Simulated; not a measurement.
```yaml
crystal:
  lattice:
    - [3.59134, 0.00000, 0.00000]
    - [-1.79567, 3.11019, 0.00000]
    - [0.00000, 0.00000, 30.38000]
  atoms:
    - { symbol: S, position: [0.66667, 0.33333, 0.28702] }
    - { symbol: Ga, position: [0.33333, 0.66667, 0.32298] }
    - { symbol: Ga, position: [0.33333, 0.66667, 0.40361] }
    - { symbol: S, position: [0.66667, 0.33333, 0.43951] }
    - { symbol: S, position: [0.66667, 0.33333, 0.56049] }
    - { symbol: Ga, position: [0.00000, 0.00000, 0.59639] }
    - { symbol: Ga, position: [0.00000, 0.00000, 0.67702] }
    - { symbol: S, position: [0.66667, 0.33333, 0.71298] }
```

Values marked by level come from PBE+D3(BJ) (plane waves to 420 eV, PAW); PBE+D3(BJ) with spin-orbit coupling (plane waves to 420 eV, PAW); HSE06 (plane waves to 420 eV, PAW). Geometries and values that name no level are of the first. Values not marked SOC have no spin–orbit coupling; PBE gaps are too small against experiment. Its k-point mesh 9×9×1, Fermi–Dirac width 0.01 eV. HSE06 ran on meshes of its own (9×9×1); its edges and gaps are taken over the mesh and over extra points off it, mostly where PBE has its edges. A dipole correction is on.

Task: Name the layers and their stacking, and give its binding and gap.

Result: 2 layers of GaS, started at antiparallel, shifted by (1/3,2/3) (facing S atop S, which symmetry holds and which is mostly a maximum against sliding).
```
Property                                                                                                       Value
---------------------------------------------------------------------  ---------------------------------------------
step of the vacuum level across the stack (top less bottom)                                                  0.00 eV
interaction energy of the frozen layers                                                                 -12.2 meV/Å²
interaction energy without the D3 term at this geometry                                                  +2.5 meV/Å²
PBE gap over the mesh and listed points off it                         2.23 eV, indirect (lowest direct gap 2.34 eV)
valence and conduction edges under the vacuum level of the lower face                               6.05 and 3.81 eV
HSE06 gap at the same geometry                                                                               2.98 eV
PBE+SOC gap at the same geometry                                                                             2.23 eV
```
